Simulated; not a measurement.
# Response to strain in Ir

Start from Ir in the fcc (Cu type) structure (space group Fm-3m, No. 225; a = 3.8118 Å; relaxed with 0.1 eV smearing). Axes: x, y, z lie along the cube axes.

Strains are applied to the cell and any free atomic positions relax; under biaxial strain the out-of-plane vector relaxes too.

Computed with LDA, no SOC.

Candidates:
(a) biaxial strain +2.50 %, plane normal [111], relaxed out of plane
(b) biaxial strain −0.42 %, plane normal [111], relaxed out of plane
(c) biaxial strain −1.67 %, plane normal [111], relaxed out of plane
(d) biaxial strain +1.67 %, plane normal [111], relaxed out of plane

Notes on the quantities. in-plane stress: mean in-plane stress (compression positive).

### Question
Order them by in-plane stress, lowest first.

### Answer
(a) biaxial strain +2.50 %, plane normal [111], relaxed out of plane (-19.0 GPa), (d) biaxial strain +1.67 %, plane normal [111], relaxed out of plane (-13.4 GPa), (b) biaxial strain −0.42 %, plane normal [111], relaxed out of plane (+3.8 GPa), (c) biaxial strain −1.67 %, plane normal [111], relaxed out of plane (+16.5 GPa)

Stability against distortions was not tested. The final runs are not spin-polarised.
